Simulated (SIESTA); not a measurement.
```xyz
10
Lattice="4.5806 0.0000 0.0000 0.0000 5.9960 0.0000 0.0000 0.0000 13.2800" Properties=species:S:1:pos:R:3 pbc="T T T"
Sr     0.0000     2.9980     7.0950
Sr     0.0000     2.9980    10.7800
Cd     0.0000     0.0000     8.9375
Pt     2.2903     4.3536     8.9375
Pt     2.2903     1.6424     8.9375
Sr     2.2903     0.0000     2.5000
Sr     2.2903     0.0000     6.1850
Cd     2.2903     2.9980     4.3425
Pt     0.0000     1.3556     4.3425
Pt     0.0000     4.6404     4.3425
```

Method of the run: GGA PBEsol, numerical atomic orbitals DZP, PseudoDojo PBEsol standard norm-conserving potentials (rewritten from UPF to PSML) (SIESTA 5.4.2).

The set-up and first iterations of a SIESTA log for the (001) slab of Sr2CdPt2 (cut from a parent of space group no. 71; 10 atoms in the cell):

```
reinit: Reading from file input.fdf

reinit: System Name: CdPt2Sr2
reinit: System Label: siesta

coor:   Atomic-coordinates input format  =     Cartesian coordinates
coor:                                          (in Angstroms)

siesta: Atomic coordinates (Bohr) and species
siesta:      0.00000   5.66542  13.40762  1        1
siesta:      0.00000   5.66542  20.37126  1        2
siesta:      0.00000   0.00000  16.88943  2        3
siesta:      4.32806   8.22710  16.88943  3        4
siesta:      4.32806   3.10374  16.88943  3        5
siesta:      4.32806   0.00000   4.72432  1        6
siesta:      4.32806   0.00000  11.68797  1        7
siesta:      4.32806   5.66542   8.20616  2        8
siesta:      0.00000   2.56168   8.20616  3        9
siesta:      0.00000   8.76917   8.20616  3       10

siesta: System type = bulk

initatomlists: Number of atoms, orbitals, and projectors:     10   150   236

   [... lines left out ...]
diag: Parallel block-size                           = 64
diag: Parallel distribution                         =     1 x     1
diag: Used triangular part                          = Lower
diag: Absolute tolerance                            =  0.100E-15
diag: Orthogonalization factor                      =  0.100E-05
diag: Memory factor                                 =  1.0000

superc: Internal auxiliary supercell:     5 x     5 x     3  =      75
superc: Number of atoms, orbitals, and projectors:    750  11250  17700

                        Single-point calculation

superc: Internal auxiliary supercell:     5 x     5 x     3  =      75
superc: Number of atoms, orbitals, and projectors:    750  11250  17700

outcell: Unit cell vectors (Ang):
        4.580620    0.000000    0.000000
        0.000000    5.996024    0.000000
        0.000000    0.000000   13.280011

outcell: Cell vector modules (Ang)   :    4.580620    5.996024   13.280011
outcell: Cell angles (23,13,12) (deg):     90.0000     90.0000     90.0000
outcell: Cell volume (Ang**3)        :    364.7422
new_DM -- step:     1
Initializing Density Matrix...

Attempting to read DM from file... Failed...
DM filled with atomic data:

InitMesh: MESH = 54 x 72 x 150 = 583200
InitMesh: Mesh cutoff (required, used) =   350.000   352.604 Ry

stepf: Methfessel-Paxton step function
       Using Hermite-Gauss polynomials of order  0
        iscf     Eharris(eV)        E_KS(eV)     FreeEng(eV)     dDmax    Ef(eV) dHmax(eV)
   scf:    1   -27318.304825   -27416.972190   -27417.014048  2.686929 -1.992672 18.937760
   scf:    2   -27439.902935   -27450.051745   -27450.075776  1.312487 -3.317977  5.649976
   scf:    3   -27456.227175   -27454.522263   -27454.557158  0.250520 -2.798356  2.738619
   scf:    4   -27455.502674   -27455.242553   -27455.279323  0.081976 -2.771179  1.109042
   scf:    5   -27455.296736   -27455.357108   -27455.392057  0.062912 -2.774283  1.057225
```

### Question
The density-matrix tolerance (SCF.DM.Tolerance) is 1.0E-05, and at most 150 iterations are allowed. Will this run converge, and how will it end?

### Answer
The run ended unconverged after 150 iterations. The total energy had settled, but the largest change in the density matrix (dDmax) was still above the tolerance of 1.0E-05 in the last iterations. SIESTA therefore stopped without a final result. The log goes on:

```
   [... 141 lines left out ...]
   scf:  147   -27455.441855   -27455.441856   -27455.477023  0.000113 -2.843439  0.001616
   scf:  148   -27455.441856   -27455.441856   -27455.477023  0.000061 -2.843424  0.000751
   scf:  149   -27455.441855   -27455.441856   -27455.477023  0.000031 -2.843440  0.000393
   scf:  150   -27455.441857   -27455.441856   -27455.477023  0.000026 -2.843424  0.000305
SCF_NOT_CONV: SCF did not converge in maximum number of steps (required).
SCF_NOT_CONV: SCF did not converge in maximum number of steps (required).
Geom step, scf iteration, dDmax, dHmax:    0   150      0.000026     0.000022
Geom step, scf iteration, dDmax, dHmax:    0   150      0.000026     0.000022

ABNORMAL_TERMINATION
ABNORMAL_TERMINATION
Stopping Program from Node:    0
Stopping Program from Node:    0
```

The starting cell comes from a database of computed structures (which also holds hypothetical and non-ambient phases and stackings), without a prior relaxation at this level. The slab is cut from that crystal, and its faces are unrelaxed. Its lattice was rescaled by up to half a per cent. Values carry the incompleteness of an atom-centred basis.

The run was DFT, GGA PBEsol, numerical atomic orbitals DZP, PseudoDojo PBEsol standard norm-conserving potentials (rewritten from UPF to PSML). Main settings of its input:

```
setting                                     value
---------------------  --------------------------
XC.functional                                 GGA
XC.authors                                 PBEsol
potentials             PseudoDojo PBEsol standard
PAO.BasisSize                                 DZP
PAO.EnergyShift                           0.01 Ry
MeshCutoff                                 350 Ry
kgrid.MonkhorstPack                         4 3 1
OccupationFunction                             MP
OccupationMPOrder                               0
ElectronicTemperature                   1160.45 K
MaxSCFIterations                              150
SCF.DM.Tolerance                          1.0E-05
SCF.Mixer.Method                          Broyden
```
